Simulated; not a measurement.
Cell and atoms of liquid or glassy (it is in mid-quench) Ta27O60: The frame is taken from the quench, at a set temperature of 1170 K (mean kinetic temperature of the ramp that ends there 1520 K), run with the CHGNet potential and a short-range wall. O atoms were pushed apart under 1.9 Å during the dynamics, to hinder bonds among them. The volume is set by the preparation, not predicted. It is a model cell: composition and starting density were chosen by hand, and all elements were melted together. Formal charges leave 15 electrons over. Levels lie close to the Fermi energy in this frame, and no moments were tried. The stretch lasted under a few ps.

```xyz
87
Lattice="10.9031 0.0000 0.0000 0.0000 10.9031 0.0000 0.0000 0.0000 10.9031" Properties=species:S:1:pos:R:3 pbc="T T T"
Ta    10.1552     4.3088     2.4047
Ta     0.1426     6.7761     6.9010
Ta     7.4964    10.1938     2.3859
Ta     5.1680     0.5800    10.6572
Ta     0.3042     1.2228     0.3932
Ta     8.3759     5.9254     9.5186
Ta     2.5893     7.9506     9.1728
Ta     8.5606     9.3228     5.8093
Ta     9.6448    10.8401     8.7055
Ta     3.6883    10.2782     3.9272
Ta     5.8549     6.8667     6.9914
Ta     2.7145     1.7760     2.6114
Ta     4.1815     6.4825     3.8720
Ta     0.7198     5.7159    10.0203
Ta     9.0410     1.6624     6.1043
Ta    10.0853     8.6644     0.5222
Ta     7.1501     4.4521     4.6604
Ta     0.8094     7.6740     3.8587
Ta    10.6514     4.0105     5.3948
Ta     5.5497     7.9004     0.8724
Ta     8.0362     2.6134     0.4541
Ta     3.6413     4.5154     9.5180
Ta     1.2671     2.5218     8.1120
Ta     3.7379    10.2809     7.4750
Ta     5.0850     4.4631     1.7139
Ta     5.6491     1.2381     5.1178
Ta     1.0013     0.2171     5.2413
O      0.1273     5.1681     0.7375
O      5.5106    10.7607     3.4649
O      9.6301     8.1980     6.8994
O      7.8552     1.1033     1.9252
O      6.6967     8.2499     2.4725
O      6.6191     1.7331    10.4180
O      2.7981     2.7367     9.3919
O      8.6468     9.5656     3.8244
O      0.7437     0.6727     9.4147
O      8.4829    10.5539     7.2976
O      6.8924     5.6854     6.0912
O      0.6446     4.3856     3.7458
O      8.7099     3.5301     6.3173
O      1.2925     1.3864     3.8129
O      0.4914     3.8450     9.2747
O      3.9943     0.0126     9.4025
O      4.1268     1.2885     1.0904
O      2.2428     6.7441     3.2337
O      2.0875     9.4785     8.2610
O      0.9498     7.6373    10.6662
O      1.8446     6.4888     8.1464
O     10.4840     7.7281     2.3798
O      9.9674     0.2874     5.1143
O      6.8363     8.5282     6.2251
O      8.4458     9.6684     0.9543
O      4.0344     6.5626     5.6555
O      8.5961     5.0159     3.3769
O      8.3812     4.1847    10.3118
O      1.1987     3.4672     6.5462
O      2.5350    10.6116     2.5429
O      9.9229     9.2403     9.4307
O      9.5446     1.3249    10.2302
O      4.0307     8.0924    10.3026
O      2.5435     5.7377    10.4280
O      3.9467     8.5869     3.6426
O      6.8640     3.6469     1.6552
O     10.3640     1.8150     7.6363
O      7.5052     0.7549     5.3139
O      3.8098     3.4659     2.5632
O      5.9907     3.0711     4.8177
O     10.0077     2.6430     1.2065
O      3.1584    10.0372     5.7070
O      9.8860     5.6834     5.6864
O      5.2103     0.5931     6.9724
O      3.8623     1.7910     4.3109
O      5.9003     5.5526     3.5873
O      1.8588     1.0344     7.0054
O      6.6480     6.5698    10.8937
O      1.4239     7.1411     5.4958
O      0.4666     9.4580     4.4545
O      4.3373     6.4378     1.5953
O      5.1770     4.2077    10.7435
O     10.8978    10.2255     0.9874
O      7.4914     7.1308     8.2631
O     10.0004     6.1908     8.4518
O      1.7560     2.4830     1.0915
O      5.6360     9.8098     0.6192
O      4.4882     5.6017     8.3221
O      4.6039     8.4191     7.5370
O      9.4673     6.6806    10.7356
```

Method: PBE, scalar-relativistic without spin-orbit coupling (plane waves to 420 eV, PAW). Sampling: the zone centre alone; Fermi-Dirac width 0.1 eV; no spin polarisation, though the count of electrons is odd. One k-point is coarse where levels lie close to the Fermi energy, as here: forces can move by some tenths of an eV/Å on a denser mesh.

Question: What static pressure (without the ions' kinetic part) does the frame have on this sampling and cutoff?

Answer: 0.97 GPa

Question: Give the DFT forces beside those of the CHGNet potential, and the mean absolute difference of the components.

Answer: 
```json
[
 {"atom": "Ta1", "Fx": "-0.51", "Fy": "0.56", "Fz": "-0.63", "Fx CHGNet": "0.28", "Fy CHGNet": "0.56", "Fz CHGNet": "-0.09"},
 {"atom": "Ta2", "Fx": "-0.73", "Fy": "0.04", "Fz": "-1.20", "Fx CHGNet": "-0.70", "Fy CHGNet": "0.31", "Fz CHGNet": "-0.81"},
 {"atom": "Ta3", "Fx": "-1.48", "Fy": "-1.09", "Fz": "3.44", "Fx CHGNet": "-0.90", "Fy CHGNet": "-0.89", "Fz CHGNet": "2.90"},
 {"atom": "Ta4", "Fx": "-1.43", "Fy": "-0.62", "Fz": "3.01", "Fx CHGNet": "-0.99", "Fy CHGNet": "-0.30", "Fz CHGNet": "2.29"},
 {"atom": "Ta5", "Fx": "0.81", "Fy": "-0.28", "Fz": "-1.62", "Fx CHGNet": "0.78", "Fy CHGNet": "-0.20", "Fz CHGNet": "-1.17"},
 {"atom": "Ta6", "Fx": "-2.15", "Fy": "2.35", "Fz": "0.02", "Fx CHGNet": "-2.46", "Fy CHGNet": "1.68", "Fz CHGNet": "-0.37"},
 {"atom": "Ta7", "Fx": "-0.15", "Fy": "-0.05", "Fz": "2.12", "Fx CHGNet": "-0.66", "Fy CHGNet": "0.29", "Fz CHGNet": "1.00"},
 {"atom": "Ta8", "Fx": "-1.52", "Fy": "-0.64", "Fz": "-0.65", "Fx CHGNet": "-1.90", "Fy CHGNet": "-1.10", "Fz CHGNet": "-0.70"},
 {"atom": "Ta9", "Fx": "3.05", "Fy": "3.76", "Fz": "1.70", "Fx CHGNet": "2.77", "Fy CHGNet": "3.92", "Fz CHGNet": "1.57"},
 {"atom": "Ta10", "Fx": "2.24", "Fy": "2.68", "Fz": "-0.53", "Fx CHGNet": "1.33", "Fy CHGNet": "2.58", "Fz CHGNet": "-0.62"},
 {"atom": "Ta11", "Fx": "-1.27", "Fy": "4.16", "Fz": "2.76", "Fx CHGNet": "-0.98", "Fy CHGNet": "3.58", "Fz CHGNet": "2.52"},
 {"atom": "Ta12", "Fx": "1.85", "Fy": "0.14", "Fz": "-0.85", "Fx CHGNet": "0.97", "Fy CHGNet": "0.49", "Fz CHGNet": "-1.22"},
 {"atom": "Ta13", "Fx": "-1.72", "Fy": "3.15", "Fz": "-1.75", "Fx CHGNet": "-1.77", "Fy CHGNet": "2.20", "Fz CHGNet": "-0.94"},
 {"atom": "Ta14", "Fx": "-4.01", "Fy": "-0.16", "Fz": "-0.75", "Fx CHGNet": "-3.33", "Fy CHGNet": "-0.16", "Fz CHGNet": "-0.76"},
 {"atom": "Ta15", "Fx": "1.51", "Fy": "1.47", "Fz": "0.75", "Fx CHGNet": "0.53", "Fy CHGNet": "0.31", "Fz CHGNet": "1.15"},
 {"atom": "Ta16", "Fx": "0.97", "Fy": "-3.01", "Fz": "1.05", "Fx CHGNet": "0.34", "Fy CHGNet": "-2.89", "Fz CHGNet": "0.63"},
 {"atom": "Ta17", "Fx": "3.85", "Fy": "2.35", "Fz": "-0.96", "Fx CHGNet": "2.77", "Fy CHGNet": "1.34", "Fz CHGNet": "-0.33"},
 {"atom": "Ta18", "Fx": "-1.49", "Fy": "1.06", "Fz": "-3.03", "Fx CHGNet": "-1.64", "Fy CHGNet": "0.77", "Fz CHGNet": "-2.60"},
 {"atom": "Ta19", "Fx": "-0.42", "Fy": "-1.69", "Fz": "0.61", "Fx CHGNet": "-1.13", "Fy CHGNet": "-0.71", "Fz CHGNet": "0.61"},
 {"atom": "Ta20", "Fx": "1.50", "Fy": "-4.79", "Fz": "0.14", "Fx CHGNet": "2.03", "Fy CHGNet": "-3.37", "Fz CHGNet": "-0.05"},
 {"atom": "Ta21", "Fx": "0.97", "Fy": "-0.69", "Fz": "1.95", "Fx CHGNet": "0.35", "Fy CHGNet": "-0.62", "Fz CHGNet": "1.36"},
 {"atom": "Ta22", "Fx": "1.84", "Fy": "-1.32", "Fz": "1.49", "Fx CHGNet": "1.48", "Fy CHGNet": "-1.58", "Fz CHGNet": "0.38"},
 {"atom": "Ta23", "Fx": "-0.43", "Fy": "-2.63", "Fz": "2.74", "Fx CHGNet": "-0.01", "Fy CHGNet": "-2.06", "Fz CHGNet": "2.24"},
 {"atom": "Ta24", "Fx": "1.40", "Fy": "-1.09", "Fz": "1.46", "Fx CHGNet": "1.35", "Fy CHGNet": "-1.00", "Fz CHGNet": "1.71"},
 {"atom": "Ta25", "Fx": "1.62", "Fy": "2.19", "Fz": "1.63", "Fx CHGNet": "1.31", "Fy CHGNet": "1.22", "Fz CHGNet": "0.14"},
 {"atom": "Ta26", "Fx": "-2.30", "Fy": "-2.47", "Fz": "0.02", "Fx CHGNet": "-1.04", "Fy CHGNet": "-0.82", "Fz CHGNet": "0.43"},
 {"atom": "Ta27", "Fx": "0.28", "Fy": "0.58", "Fz": "2.04", "Fx CHGNet": "-0.13", "Fy CHGNet": "0.27", "Fz CHGNet": "1.07"},
 {"atom": "O28", "Fx": "-0.25", "Fy": "-1.95", "Fz": "3.24", "Fx CHGNet": "-0.04", "Fy CHGNet": "-1.73", "Fz CHGNet": "2.44"},
 {"atom": "O29", "Fx": "2.72", "Fy": "1.20", "Fz": "0.53", "Fx CHGNet": "1.57", "Fy CHGNet": "0.69", "Fz CHGNet": "0.27"},
 {"atom": "O30", "Fx": "0.81", "Fy": "-0.43", "Fz": "-1.75", "Fx CHGNet": "1.02", "Fy CHGNet": "0.13", "Fz CHGNet": "-1.79"},
 {"atom": "O31", "Fx": "-0.49", "Fy": "-0.08", "Fz": "-0.23", "Fx CHGNet": "-0.48", "Fy CHGNet": "-0.02", "Fz CHGNet": "-0.16"},
 {"atom": "O32", "Fx": "-1.67", "Fy": "0.69", "Fz": "-2.11", "Fx CHGNet": "-1.68", "Fy CHGNet": "0.49", "Fz CHGNet": "-1.89"},
 {"atom": "O33", "Fx": "0.31", "Fy": "0.11", "Fz": "-1.26", "Fx CHGNet": "0.54", "Fy CHGNet": "0.27", "Fz CHGNet": "-0.81"},
 {"atom": "O34", "Fx": "1.48", "Fy": "1.33", "Fz": "-1.55", "Fx CHGNet": "1.26", "Fy CHGNet": "1.05", "Fz CHGNet": "-0.85"},
 {"atom": "O35", "Fx": "-1.66", "Fy": "0.27", "Fz": "-0.14", "Fx CHGNet": "-1.45", "Fy CHGNet": "0.36", "Fz CHGNet": "-0.05"},
 {"atom": "O36", "Fx": "0.49", "Fy": "0.93", "Fz": "1.73", "Fx CHGNet": "0.12", "Fy CHGNet": "0.57", "Fz CHGNet": "1.40"},
 {"atom": "O37", "Fx": "-0.77", "Fy": "0.90", "Fz": "-0.46", "Fx CHGNet": "-0.95", "Fy CHGNet": "0.76", "Fz CHGNet": "-0.75"},
 {"atom": "O38", "Fx": "0.59", "Fy": "-2.08", "Fz": "-1.48", "Fx CHGNet": "0.82", "Fy CHGNet": "-1.54", "Fz CHGNet": "-1.10"},
 {"atom": "O39", "Fx": "-0.53", "Fy": "0.32", "Fz": "-0.92", "Fx CHGNet": "-0.28", "Fy CHGNet": "-0.11", "Fz CHGNet": "-1.13"},
 {"atom": "O40", "Fx": "-0.90", "Fy": "0.64", "Fz": "-1.30", "Fx CHGNet": "-0.54", "Fy CHGNet": "0.88", "Fz CHGNet": "-1.44"},
 {"atom": "O41", "Fx": "-1.67", "Fy": "1.20", "Fz": "0.94", "Fx CHGNet": "-1.25", "Fy CHGNet": "0.49", "Fz CHGNet": "0.86"},
 {"atom": "O42", "Fx": "-0.01", "Fy": "1.58", "Fz": "0.08", "Fx CHGNet": "-0.40", "Fy CHGNet": "1.70", "Fz CHGNet": "0.56"},
 {"atom": "O43", "Fx": "-0.12", "Fy": "0.05", "Fz": "-1.71", "Fx CHGNet": "-0.29", "Fy CHGNet": "-0.02", "Fz CHGNet": "-1.40"},
 {"atom": "O44", "Fx": "0.65", "Fy": "-0.34", "Fz": "-0.35", "Fx CHGNet": "0.60", "Fy CHGNet": "-0.21", "Fz CHGNet": "-0.30"},
 {"atom": "O45", "Fx": "2.11", "Fy": "-1.03", "Fz": "-0.79", "Fx CHGNet": "2.24", "Fy CHGNet": "-1.07", "Fz CHGNet": "-1.29"},
 {"atom": "O46", "Fx": "-0.27", "Fy": "-0.22", "Fz": "-0.19", "Fx CHGNet": "0.08", "Fy CHGNet": "-0.28", "Fz CHGNet": "0.01"},
 {"atom": "O47", "Fx": "0.78", "Fy": "1.63", "Fz": "-1.78", "Fx CHGNet": "0.83", "Fy CHGNet": "1.02", "Fz CHGNet": "-1.40"},
 {"atom": "O48", "Fx": "-1.89", "Fy": "-0.16", "Fz": "-0.96", "Fx CHGNet": "-0.99", "Fy CHGNet": "-0.39", "Fz CHGNet": "-0.40"},
 {"atom": "O49", "Fx": "-0.69", "Fy": "0.70", "Fz": "-2.31", "Fx CHGNet": "-0.72", "Fy CHGNet": "0.46", "Fz CHGNet": "-1.85"},
 {"atom": "O50", "Fx": "0.31", "Fy": "-0.06", "Fz": "0.46", "Fx CHGNet": "0.61", "Fy CHGNet": "0.35", "Fz CHGNet": "0.65"},
 {"atom": "O51", "Fx": "1.48", "Fy": "-0.17", "Fz": "-1.30", "Fx CHGNet": "1.19", "Fy CHGNet": "0.07", "Fz CHGNet": "-1.40"},
 {"atom": "O52", "Fx": "1.13", "Fy": "-1.92", "Fz": "-2.01", "Fx CHGNet": "1.00", "Fy CHGNet": "-1.60", "Fz CHGNet": "-2.00"},
 {"atom": "O53", "Fx": "1.75", "Fy": "-0.76", "Fz": "1.17", "Fx CHGNet": "1.68", "Fy CHGNet": "-0.29", "Fz CHGNet": "0.79"},
 {"atom": "O54", "Fx": "1.10", "Fy": "-1.10", "Fz": "-0.58", "Fx CHGNet": "0.50", "Fy CHGNet": "-0.82", "Fz CHGNet": "-0.17"},
 {"atom": "O55", "Fx": "-0.38", "Fy": "-0.87", "Fz": "-0.64", "Fx CHGNet": "-0.25", "Fy CHGNet": "-0.73", "Fz CHGNet": "-0.54"},
 {"atom": "O56", "Fx": "0.43", "Fy": "1.75", "Fz": "-1.48", "Fx CHGNet": "0.34", "Fy CHGNet": "1.73", "Fz CHGNet": "-1.64"},
 {"atom": "O57", "Fx": "-0.61", "Fy": "1.08", "Fz": "-1.94", "Fx CHGNet": "-0.47", "Fy CHGNet": "0.58", "Fz CHGNet": "-1.33"},
 {"atom": "O58", "Fx": "0.08", "Fy": "-1.94", "Fz": "2.04", "Fx CHGNet": "0.03", "Fy CHGNet": "-1.71", "Fz CHGNet": "1.40"},
 {"atom": "O59", "Fx": "-2.48", "Fy": "-0.18", "Fz": "0.12", "Fx CHGNet": "-2.06", "Fy CHGNet": "0.06", "Fz CHGNet": "0.20"},
 {"atom": "O60", "Fx": "0.77", "Fy": "0.05", "Fz": "0.82", "Fx CHGNet": "0.60", "Fy CHGNet": "-0.01", "Fz CHGNet": "0.72"},
 {"atom": "O61", "Fx": "2.31", "Fy": "-0.59", "Fz": "0.82", "Fx CHGNet": "1.72", "Fy CHGNet": "-0.38", "Fz CHGNet": "0.87"},
 {"atom": "O62", "Fx": "1.23", "Fy": "-5.99", "Fz": "-0.78", "Fx CHGNet": "1.18", "Fy CHGNet": "-5.08", "Fz CHGNet": "-0.60"},
 {"atom": "O63", "Fx": "-0.43", "Fy": "-0.49", "Fz": "-0.29", "Fx CHGNet": "-0.15", "Fy CHGNet": "-0.21", "Fz CHGNet": "-0.02"},
 {"atom": "O64", "Fx": "-2.54", "Fy": "-1.30", "Fz": "-0.28", "Fx CHGNet": "-1.81", "Fy CHGNet": "-0.84", "Fz CHGNet": "-0.05"},
 {"atom": "O65", "Fx": "-0.86", "Fy": "0.11", "Fz": "-0.77", "Fx CHGNet": "-0.83", "Fy CHGNet": "-0.03", "Fz CHGNet": "-0.52"},
 {"atom": "O66", "Fx": "-0.10", "Fy": "0.77", "Fz": "-0.78", "Fx CHGNet": "0.26", "Fy CHGNet": "1.06", "Fz CHGNet": "-0.62"},
 {"atom": "O67", "Fx": "-0.44", "Fy": "-0.75", "Fz": "0.59", "Fx CHGNet": "-0.44", "Fy CHGNet": "-0.69", "Fz CHGNet": "0.26"},
 {"atom": "O68", "Fx": "-0.33", "Fy": "1.14", "Fz": "1.35", "Fx CHGNet": "-0.20", "Fy CHGNet": "0.77", "Fz CHGNet": "0.77"},
 {"atom": "O69", "Fx": "-2.79", "Fy": "-0.04", "Fz": "0.68", "Fx CHGNet": "-1.94", "Fy CHGNet": "-0.10", "Fz CHGNet": "0.10"},
 {"atom": "O70", "Fx": "0.08", "Fy": "2.22", "Fz": "0.72", "Fx CHGNet": "0.44", "Fy CHGNet": "1.29", "Fz CHGNet": "0.66"},
 {"atom": "O71", "Fx": "-0.34", "Fy": "0.58", "Fz": "-1.40", "Fx CHGNet": "-0.43", "Fy CHGNet": "0.12", "Fz CHGNet": "-1.00"},
 {"atom": "O72", "Fx": "-0.19", "Fy": "-2.46", "Fz": "-0.10", "Fx CHGNet": "0.24", "Fy CHGNet": "-2.11", "Fz CHGNet": "0.32"},
 {"atom": "O73", "Fx": "-0.73", "Fy": "-0.86", "Fz": "-0.36", "Fx CHGNet": "-0.58", "Fy CHGNet": "-0.56", "Fz CHGNet": "-0.75"},
 {"atom": "O74", "Fx": "1.29", "Fy": "-2.20", "Fz": "-1.77", "Fx CHGNet": "1.17", "Fy CHGNet": "-2.19", "Fz CHGNet": "-1.66"},
 {"atom": "O75", "Fx": "-0.34", "Fy": "2.07", "Fz": "0.25", "Fx CHGNet": "-0.42", "Fy CHGNet": "1.79", "Fz CHGNet": "0.47"},
 {"atom": "O76", "Fx": "-0.14", "Fy": "-0.86", "Fz": "3.90", "Fx CHGNet": "-0.13", "Fy CHGNet": "-0.82", "Fz CHGNet": "3.99"},
 {"atom": "O77", "Fx": "1.45", "Fy": "-0.30", "Fz": "0.36", "Fx CHGNet": "1.53", "Fy CHGNet": "0.19", "Fz CHGNet": "0.09"},
 {"atom": "O78", "Fx": "1.69", "Fy": "-0.02", "Fz": "0.24", "Fx CHGNet": "1.06", "Fy CHGNet": "-0.39", "Fz CHGNet": "0.42"},
 {"atom": "O79", "Fx": "-2.51", "Fy": "-0.21", "Fz": "-2.10", "Fx CHGNet": "-2.02", "Fy CHGNet": "-0.08", "Fz CHGNet": "-0.88"},
 {"atom": "O80", "Fx": "1.66", "Fy": "2.72", "Fz": "-0.17", "Fx CHGNet": "1.52", "Fy CHGNet": "2.29", "Fz CHGNet": "0.17"},
 {"atom": "O81", "Fx": "-1.88", "Fy": "-2.00", "Fz": "0.39", "Fx CHGNet": "-1.76", "Fy CHGNet": "-1.73", "Fz CHGNet": "0.54"},
 {"atom": "O82", "Fx": "0.88", "Fy": "-1.62", "Fz": "0.62", "Fx CHGNet": "1.02", "Fy CHGNet": "-1.50", "Fz CHGNet": "0.61"},
 {"atom": "O83", "Fx": "-2.02", "Fy": "-1.50", "Fz": "-0.39", "Fx CHGNet": "-1.40", "Fy CHGNet": "-1.15", "Fz CHGNet": "-0.17"},
 {"atom": "O84", "Fx": "0.79", "Fy": "2.05", "Fz": "-0.35", "Fx CHGNet": "0.57", "Fy CHGNet": "1.08", "Fz CHGNet": "-0.06"},
 {"atom": "O85", "Fx": "1.36", "Fy": "0.12", "Fz": "-1.31", "Fx CHGNet": "1.04", "Fy CHGNet": "0.33", "Fz CHGNet": "-1.00"},
 {"atom": "O86", "Fx": "-1.62", "Fy": "1.98", "Fz": "0.76", "Fx CHGNet": "-1.33", "Fy CHGNet": "1.54", "Fz CHGNet": "0.69"},
 {"atom": "O87", "Fx": "-0.36", "Fy": "2.32", "Fz": "1.32", "Fx CHGNet": "-0.15", "Fy CHGNet": "2.48", "Fz CHGNet": "1.44"}
]
```
(forces in eV/Å)
Mean absolute difference 0.351 eV/Å against an r.m.s. DFT component of 1.54 eV/Å.
